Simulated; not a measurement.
# HfS3: response to strain

Base system: HfS3 (space group P2_1/m, No. 11; a cell from a computed database, its experimental status unchecked; layered, stacked along the Cartesian z axis).

```
CELL_PARAMETERS angstrom
      5.10338     0.00000     0.00000
      0.00000     3.59588     0.00000
     -1.16236     0.00000     8.91123
ATOMIC_POSITIONS crystal
  Hf 0.28505 0.75000 0.65474
  Hf 0.71495 0.25000 0.34526
  S  0.87677 0.75000 0.16989
  S  0.12323 0.25000 0.83011
  S  0.23767 0.25000 0.44668
  S  0.76233 0.75000 0.55332
  S  0.53021 0.25000 0.82767
  S  0.46979 0.75000 0.17233
```

Cartesian axes are those of the cell as printed.

Strains are applied to the cell and any free atomic positions relax; under biaxial strain the out-of-plane vector relaxes too; under stress the whole cell relaxes.

The values are results of DFT with r2SCAN+rVV10, PAW potentials and a 500 eV plane-wave cutoff, spin-orbit coupling left out, not measurements.

Notes on the quantities. pressure: mean of the normal stresses, compression positive.

```json
[
 {"variant": "base", "pressure": "0.00 GPa", "smallest direct gap": "1.50 eV", "gap character": "indirect, Y₂–Γ (60 % along) → B", "band gap": "1.42 eV", "volume per atom": "20.44 Å³"},
 {"variant": "biaxial strain −4.99 %, plane normal [001], relaxed out of plane", "pressure": "6.57 GPa", "smallest direct gap": "0.75 eV", "gap character": "indirect, k = (0, 0.143, 0) in the run's primitive reciprocal basis → B", "band gap": "0.61 eV", "volume per atom": "18.95 Å³"},
 {"variant": "isotropic strain −2.90 %", "pressure": "5.75 GPa", "smallest direct gap": "1.19 eV", "gap character": "indirect, Y₂–Γ (60 % along) → Y₂", "band gap": "1.07 eV", "volume per atom": "18.71 Å³"},
 {"variant": "isotropic strain −1.20 %", "pressure": "2.03 GPa", "smallest direct gap": "1.42 eV", "gap character": "indirect, Y₂–Γ (60 % along) → B", "band gap": "1.28 eV", "volume per atom": "19.71 Å³"},
 {"variant": "uniaxial strain ε_xx = −1.50 %", "pressure": "0.84 GPa", "smallest direct gap": "1.51 eV", "gap character": "indirect, Y₂–Γ (60 % along) → B", "band gap": "1.38 eV", "volume per atom": "20.13 Å³"},
 {"variant": "uniaxial strain ε_xx = −0.69 %", "pressure": "0.37 GPa", "smallest direct gap": "1.51 eV", "gap character": "indirect, Y₂–Γ (60 % along) → B", "band gap": "1.41 eV", "volume per atom": "20.30 Å³"},
 {"variant": "uniaxial stress, 2 GPa compression along x", "pressure": "–", "smallest direct gap": "1.52 eV", "gap character": "indirect, Y₂–Γ (60 % along) → B", "band gap": "1.40 eV", "volume per atom": "20.21 Å³"},
 {"variant": "tensor shear ε_xz = −2.12 %", "pressure": "0.12 GPa", "smallest direct gap": "1.43 eV", "gap character": "indirect, Y₂–Γ (60 % along) → B", "band gap": "1.42 eV", "volume per atom": "20.43 Å³"}
]
```

Spin-orbit coupling, missing from the scalar runs, can matter with Hf. Gaps are read on the SCF mesh and a high-symmetry path. Beyond what the load breaks, stability against distortions was not tested.
